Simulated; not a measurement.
```
CELL_PARAMETERS angstrom
      0.00000     5.58110     5.58110
      5.58110     0.00000     5.58110
      5.58110     5.58110     0.00000
ATOMIC_POSITIONS crystal
  Li 0.00000 0.00000 0.00000
  Li 0.00000 0.00000 0.50000
  Li 0.00000 0.50000 0.00000
  Li 0.00000 0.50000 0.50000
  Li 0.50000 0.00000 0.00000
  Li 0.50000 0.00000 0.50000
  Ag 0.50000 0.50000 0.00000
  Li 0.50000 0.50000 0.50000
  Br 0.24375 0.24375 0.25625
  Br 0.25000 0.25000 0.75000
  Br 0.24375 0.75625 0.25625
  Br 0.24375 0.75625 0.74375
  Br 0.75625 0.24375 0.25625
  Br 0.75625 0.24375 0.74375
  Br 0.75000 0.75000 0.25000
  Br 0.75625 0.75625 0.74375
```

Computed with PBE (plane waves to 420 eV, PAW). Scalar-relativistic, without spin–orbit coupling; PBE gaps are too small against experiment. Its k-point mesh 4×4×4, Fermi–Dirac width 0.01 eV.

### Question
Give the composition and order of this alloy cell, and its volume, bond lengths and gap.

### Answer
A 16-atom cell of (Li,Ag)Br started in the rock salt structure, site fractions Li 0.875, Ag 0.125, short-range order -0.14 among the nearest mixed sites of the first mixed sublattice (0 is random, a negative value favours unlike neighbours), space group Fm-3m at the end, an ordered arrangement that its symmetry holds.
| Item | Result |
|---|---|
| volume per atom | 21.73 Å³ |
| Br–Li bonds (within 1.22 times the sum of covalent radii) | 2.781 Å on average, from 2.721 to 2.791 (42) |
| Ag–Br bonds (within 1.22 times the sum of covalent radii) | 2.860 Å on average, from 2.860 to 2.860 (6) |
| PBE gap over the mesh and listed points off it | 2.98 eV |
